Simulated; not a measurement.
Results of PBEsol (plane waves, PAW) for cubic perovskite SrVO3.

Run with plane-wave cutoff 500 eV, 10×10×10 k mesh, Fermi–Dirac smearing 0.05 eV, spin-polarised with ferromagnetic order (one V atom per cell), scalar-relativistic PAW data made under PBE.

Computed at the level's own relaxed cell.

**Question.** What does this level give for the volume per atom and equilibrium lattice constant a?

**Answer.** 
volume per atom: 11.06 Å³/atom
equilibrium lattice constant a: 3.810 Å

Measured, for comparison: equilibrium volume per atom 11.34 Å³/atom, lattice constant a 3.842 Å (temperature not stated, no zero-point or thermal correction; as tabulated in Marks et al. (2021), arXiv:2103.05797). Computed (rounded) less measured: equilibrium volume per atom -2.5 %, lattice constant a -0.8 %. A static lattice is as a rule a little smaller and stiffer than an uncorrected measurement, which can account for part of this.

Note: the magnetic order was assumed, not searched for or taken from measurement; the moments ended far under their starting size, a low-moment state that need not be the lowest.

The computed numbers hold no vibrational or temperature effects.

The program is an electronic-structure code.
